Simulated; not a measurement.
For BN (model structure, started from the alpha GeTe type, R3m, No. 160, 2 atoms in the cell; it relaxes to flat sheets stacked along c as in rhombohedral BN, with no dispersion correction), PBE (plane waves, PAW) gives:

- lattice parameter a: 2.512 Å
- lattice parameter c: 12.716 Å

Task: What does r²SCAN (plane waves, PAW) give for the same quantities?

Result: 
- lattice constant a: 2.501 Å (falls by 0.4 %)
- lattice parameter c: 10.291 Å (decreases by 19 %)

Changes are worked out from the printed values. The length c is set by the weak binding between the sheets, which PBE without a dispersion correction largely misses; a is set by the B–N bonds within them.

Unless a cell is named, each level is at its own relaxed cell (PBE 11.58, r²SCAN 9.29 Å³/atom).

The program's density-functional and Hartree–Fock values are scalar-relativistic unless marked +SOC, with PAW data made under PBE.

A model structure was made by putting elements into a prototype or built by hand; it is no filed structure, need not be a known phase, and can be a saddle point held by its symmetry.
